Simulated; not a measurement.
The parent structure is RbBr in the rock salt structure (space group Fm-3m, No. 225; a = 7.0177 Å). Axes: x, y, z lie along the cube axes.

Level of theory: PBE/PAW, no spin-orbit coupling.

Perturbation: tensile biaxial strain of 2.50 % in the plane normal to [001], as in epitaxy on a mismatched substrate; the out-of-plane cell vector and the atoms relax.

**Question.** Estimate the effect on the in-plane stress and ratio −ε⊥/ε∥.

**Answer.** The mean in-plane stress (compression positive) comes out as -0.6 GPa; the ratio −ε⊥/ε∥ comes out as 0.31.

Stability against distortions was not tested.
